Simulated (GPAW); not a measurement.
Input and output of a self-consistent single point for Ru (P6_3/mmc, 4 atoms in the cell) (GPAW).

Method of the run: PBE, GPAW PAW datasets PBE (gpaw-data 1.0.1) (plane waves; GPAW).

```
Ru
1.0
    2.66943     0.00000     0.00000
   -1.33471     2.31179     0.00000
    0.00000     0.00000     8.58890
Ru
4
Direct
  0.00000   0.00000   0.00000
  0.00000   0.00000   0.50000
  0.33333   0.66667   0.25000
  0.66667   0.33333   0.75000
```

Reference input (self-consistent single point, DFT PBE, plane waves, GPAW PAW datasets PBE (gpaw-data 1.0.1)): mode = pw; ecut = 550 eV; xc = PBE; kpts = 11 11 3; mesh shift (steps) = 0 0 0; occupations.name = methfessel-paxton; occupations.width = 0.1 eV; occupations.order = 1; nbands = -8; convergence.density = 1e-05 e/electron; convergence.energy = 1e-05 eV/electron; symmetry.symmorphic = false. This run's input differs from it in these lines:

```diff
@@ -16,3 +16,3 @@
             xc='PBE',
-            kpts=(11, 11, 3),
+            kpts=(19, 19, 5),
             occupations={'name': 'methfessel-paxton', 'width': 0.1, 'order': 1},
```

The program printed (abridged):

```
     iter     time        total  log10-change:
                         energy   eigst   dens
iter:   1 --:--:--   -40.477110
iter:   2 --:--:--   -39.970423   -1.38  -1.32
iter:   3 --:--:--   -41.317411   -0.21  -1.34
iter:   4 --:--:--   -38.036741   -1.40  -1.35
iter:   5 --:--:--   -37.475476   -1.30  -1.73
   [... 2 lines left out ...]
iter:   8 --:--:--   -37.451403   -5.37  -3.02
iter:   9 --:--:--   -37.450761   -3.33  -2.92
iter:  10 --:--:--   -37.448847   -4.44  -2.99
iter:  11 --:--:--   -37.448736   -4.93  -3.55
iter:  12 --:--:--   -37.448735c  -6.98  -4.31
iter:  13 --:--:--   -37.448735c  -7.74c -4.39
iter:  14 --:--:--   -37.448734c  -7.66c -4.56
iter:  15 --:--:--   -37.448736c  -7.02  -4.73
iter:  16 --:--:--   -37.448734c  -6.73  -4.44
iter:  17 --:--:--   -37.448734c  -7.74c -4.73
iter:  18 --:--:--   -37.448734c  -8.91c -5.33c
Converged after 18 iterations.

Dipole moment: (-0.000000, -0.000000, -0.000000) |e|*Ang

Energy contributions relative to reference atoms: (reference = -492980.499932)

Kinetic:         +2.236323
Potential:      -14.423312
External:        +0.000000
XC:             -24.490393
Entropy (-ST):   -0.000312
Local:           -0.771143
SIC:             +0.000000
--------------------------
Free energy:    -37.448838
Extrapolated:   -37.448734

Showing only first 2 kpts
 Kpt  Band  Eigenvalues  Occupancy
  0    30     11.67523    2.00000
  0    31     13.03698    2.00000
  0    32     13.03699    2.00000
  0    33     13.78171    2.05104

  1    30     11.69110    2.00000
  1    31     13.13086    2.00000
  1    32     13.13086    2.00000
  1    33     13.72963    2.05308

Fermi level: 13.88209

No gap
No difference between direct/indirect transitions
Energy (eV): -37.448734

Forces in eV/Ang:
  0 Ru    0.00000   -0.00000    0.00000
  1 Ru    0.00000   -0.00000    0.00000
  2 Ru    0.00000   -0.00000    0.00000
  3 Ru   -0.00000    0.00000   -0.00000

Stress tensor:
    -0.078797    -0.000000     0.000000
    -0.000000    -0.078797    -0.000000
     0.000000    -0.000000    -0.082418
Stress (GPa, Voigt): [-12.6247 -12.6247 -13.2048  -0.       0.      -0.    ]
```

The run converged in 18 iterations. GPAW prints stress with tension positive. Against the reference run the free energy falls by 2.6 meV/atom and the pressure goes from 12.98 to 12.82 GPa.

The starting cell was generated: these elements placed on a structure prototype, without a prior relaxation; it need not be a known phase or ordering of this composition. Its lattice was rescaled by a random factor within 2.5 % of one. Spin polarisation is off. With a pressure of about 13 GPa the cell is away from its equilibrium volume at this level.

Cost on one core of a shared machine: roughly 3 min.
